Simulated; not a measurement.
Neutral vacancies and substitutions in the top plane and in the middle of a thin slab of the 1x1 (110) surface of bcc W, one in a 3x3 cell. Formation energies count from the elements' reference phases (gases for N, O, F, Cl, S8 for S). A negative difference means that the defect prefers the surface.

Calculation: PBE (plane waves to 420 eV, PAW).

| defect | at the surface (eV) | in the middle (eV) | surface − middle (eV) |
|---|---|---|---|
| Ag on W | 0.57 | 2.57 | -1.99 |
| Al on W | -1.01 | 0.25 | -1.26 |
| Co on W | 0.34 | 1.07 | -0.73 |
| Cu on W | (withheld) | 1.48 | (withheld) |
| Mn on W | (withheld) | 0.53 | (withheld) |
| Mo on W | -0.17 | -0.05 | -0.12 |
| Ni on W | (withheld) | 1.07 | (withheld) |
| Pt on W | -0.75 | 1.01 | -1.76 |
| Ru on W | -0.08 | 0.78 | -0.86 |
| Sn on W | -1.35 | 2.16 | -3.51 |
| Ta on W | -0.65 | -0.44 | -0.21 |
| Ti on W | -0.96 | -0.78 | -0.19 |
| W vacancy | 1.79 | 2.94 | -1.15 |

Question: Complete the blanks.

Answer: 
- Cu on W, at the surface (eV): 0.43
- Cu on W, surface − middle (eV): -1.05
- Mn on W, at the surface (eV): 0.11
- Mn on W, surface − middle (eV): -0.42
- Ni on W, at the surface (eV): 0.15
- Ni on W, surface − middle (eV): -0.92
